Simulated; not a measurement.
Base system: PtSe2 in the CdI2 type structure (space group P-3m1, No. 164; a = 3.739 Å, c = 4.635 Å; layered; relaxed with 0.1 eV smearing). Axes: x lies along a and z along c of the hexagonal cell.

The values are results of PBEsol-D3(BJ)/PAW, no SOC, not measurements.

Strains are applied to the cell and any free atomic positions relax; under biaxial strain the out-of-plane vector relaxes too.

One change was made to it. Results:

| quantity | base | after |
|---|---|---|
| pressure (mean of the normal stresses, compression positive) | 0.0 GPa | -3.4 GPa |
| volume per atom | 18.70 Å³ | 19.05 Å³ |

Question: What was done to the base?
(A) biaxial strain −3.00 %, plane normal [001], relaxed out of plane
(B) biaxial strain +3.00 %, plane normal [001], relaxed out of plane
(C) biaxial strain +2.50 %, plane normal [001], relaxed out of plane

Answer: C, biaxial strain +2.50 %, plane normal [001], relaxed out of plane. For comparison, the pressure in the other runs: biaxial strain +3.00 %, plane normal [001], relaxed out of plane gives -4.1 GPa; biaxial strain −3.00 %, plane normal [001], relaxed out of plane gives 4.4 GPa.

Whether these cells are dynamically stable was not tested. All final runs are without spin polarisation.
